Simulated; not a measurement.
System: TeO2 (Pbca, No. 61). Method: PBE (plane waves, PAW).

Run with plane-wave cutoff 520 eV, 6×6×4 k mesh (along the axes of the cell as run), Fermi–Dirac smearing 0.01 eV, scalar-relativistic PAW data made under PBE.

Shape and atoms are relaxed at each volume.

The direct gap at Γ against volume; x = 100 ln(V/16.754 Å³). One gap is withheld.

```tsv
V (Å³/atom)	x	gap (eV)
16.084	-4.08	?
16.419	-2.02	2.263
16.754	0.00	2.309
17.090	1.99	2.358
17.425	3.93	2.404
```

Task: Fit a straight line to the rows shown, give the volume deformation potential and predict the withheld gap.

Result: Means of the 4 rows: x̄ = 0.975, ȳ = 2.3335 eV. Σ(x − x̄)(y − ȳ) = 0.4682 and Σ(x − x̄)² = 19.683, so the slope is 0.0238 eV per unit of x, and dE_g/d ln V = 2.4 eV. At x = -4.08: 2.3335 + (0.0238) × (-4.08 − (0.975)) = 2.213 eV. The run gives 2.217 eV, 0.004 eV above the line.

Spin–orbit coupling is not included.

Note: the volume lies 9 % above that of the published cell.
